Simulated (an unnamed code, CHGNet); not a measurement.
For SiO2 (P4₁2₁2, No. 92), the machine-learned potential CHGNet-r²SCAN (trained on r²SCAN data) gives:

```
Quantity               Value
-------------------  -------
lattice constant a   4.978 Å
lattice parameter c  6.913 Å
```

Task: What does r²SCAN (unnamed code, plane waves, PAW) give for the same quantities?

Result: 
- lattice constant a: 4.980 Å (grows by less than 0.1 %)
- lattice parameter c: 6.917 Å (increases by less than 0.1 %)

Changes are worked out from the printed values.

Unless a cell is named, each level is at its own relaxed cell (CHGNet-r²SCAN 14.27, r²SCAN 14.30 Å³/atom).

The unnamed code's density-functional and Hartree–Fock values are scalar-relativistic unless marked +SOC, with PAW data made under PBE.
